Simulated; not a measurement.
Start of a relaxation of zinc blende InSb, (110) cell, strained to InSb -3.0% (held in plane at the lattice of InSb strained by -3 %) (the substrate's cell is 0.3 % off cubic on its mesh, so the two in-plane strains differ):

```xyz
4
Lattice="4.5556 0.0000 0.0000 0.0000 6.4260 0.0000 0.0000 0.0000 4.7951" Properties=species:S:1:pos:R:3 pbc="T T T"
In     0.0000     0.0000     0.0000
Sb     2.2778     1.6065     0.0000
In     2.2778     3.2130     2.3975
Sb     0.0000     4.8195     2.3975
```

All values below come from PBE (plane waves to 420 eV, PAW). Spin–orbit coupling is left out. Its k-point mesh 7×5×7, Fermi–Dirac width 0.01 eV.

Held fixed: cell quantities a, b, angles; free forces relaxed under 0.01 eV/Å.

### Question
What does it relax into, and how much energy is released?

### Answer
The energy falls by 0.023 eV, and the end has space group Imm2, which the start had and the run cannot lower.

```xyz
4
Lattice="4.5556 0.0000 0.0000 0.0000 6.4260 0.0000 0.0000 0.0000 4.7996" Properties=species:S:1:pos:R:3 pbc="T T T"
In     0.0000    -0.0303     0.0000
Sb     2.2778     1.6368     0.0000
In     2.2778     3.1827     2.3998
Sb     0.0000     4.8498     2.3998
```
